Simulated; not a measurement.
Levels about the gap of amorphous Si24O48H2 (74 atoms in a cell of 1098 Å³, 2.18 g/cm³; zone centre alone, so wide bands show as single levels with stretches between that a denser mesh fills), at the geometry that PBE relaxed, where it gives -1.6 GPa on a denser mesh. The participation number counts the atoms over which a state spreads; weights are charges in smoothed Voronoi cells. The levels come from a single point, so bond lengths are those of that geometry. Method of the levels: PBE, scalar-relativistic without spin-orbit coupling. Sampling: the zone centre alone; Fermi-Dirac width 0.02 eV; no spin polarisation. The usual formal charges leave 2 electrons over, so the level spacing at the Fermi energy parts defect or band states and needn't be the band gap. At PBE the levels at the filled edge of the gap are localised (band-tail or defect states), and the nearest spread-out levels lie 5.2 eV apart at the zone centre.

The cell was made by melting and quenching with the CHGNet potential and then relaxed with DFT. O atoms were pushed apart under 1.9 Å during the dynamics, to hinder bonds among them. The hot cell started wider than the set density and was brought back towards it in steps. It is the lowest in DFT energy of 2 quenches. It is a model cell: composition and starting density were chosen by hand, and all elements were melted together. No dispersion term was used. Its density started from a set value of 2.18 and ended at 2.18 g/cm³. The simulated quench (nominally 670 K/ps over its main leg) is rapid and tends to freeze in more defects than a deposited or slowly cooled glass has. A cell of this size samples the disorder only roughly. The volume was held where the preparation left it, at a PBE pressure of -1.6 GPa (tension). Stress components on the final sampling reach 3.2 GPa. On a 2×2×2 Γ-centred mesh force components of up to 0.22 eV/Å stay, since the relaxation ran on the zone centre alone.

```tsv
E - E(highest filled), eV	filling	participation number	largest on	weight O	weight Si	weight H
-3.27	filled	17.2	O, 2 neighbours	0.96	0.04	0.00
-3.24	filled	14.4	O, 2 neighbours	0.96	0.04	0.00
-3.23	filled	15.2	O, 2 neighbours	0.95	0.04	0.00
-3.17	filled	9.1	O, 2 neighbours	0.95	0.04	0.00
-3.00	filled	7.4	O, 2 neighbours	0.96	0.04	0.00
-2.70	filled	4.5	O, 2 neighbours	0.96	0.04	0.00
0.00	filled	3.5	Si, 3 neighbours	0.42	0.57	0.01
2.01	empty	54.7	Si, 4 neighbours	0.63	0.34	0.04
3.08	empty	25.2	Si, 4 neighbours	0.56	0.38	0.06
3.34	empty	33.0	Si, 4 neighbours	0.56	0.43	0.01
3.56	empty	34.8	Si, 4 neighbours	0.58	0.38	0.03
3.80	empty	34.6	Si, 4 neighbours	0.59	0.40	0.01
3.91	empty	39.9	Si, 4 neighbours	0.66	0.33	0.01
3.98	empty	48.9	O, 2 neighbours	0.68	0.29	0.03
```

Most localised among these is the filled level at +0.00 eV, on a Si atom, which has 3 neighbours (O 1.74 Å, O 1.77 Å, O 1.83 Å).
